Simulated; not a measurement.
We consider L1₀ (CuAu-type) FePd, described by PBE (plane waves, PAW).

Settings: plane-wave cutoff 520 eV, 20×20×16 k mesh (along the axes of the cell as run), Fermi–Dirac smearing 0.05 eV, spin-polarised with parallel moments, scalar-relativistic PAW data made under PBE.

Properties against volume:

Shape and atoms are relaxed at each volume.

```
V (Å³/atom)  P (GPa)  moment (μB per cell of 2 atoms)  c (Å)  a (Å)
-----------  -------  -------------------------------  -----  -----
13.304          7.53                             3.25  3.722  2.674
13.581          3.53                             3.27  3.747  2.692
13.859          0.00                             3.30  3.771  2.711
14.136         -3.11                             3.32  3.795  2.729
14.413         -5.86                             3.35  3.816  2.749
```
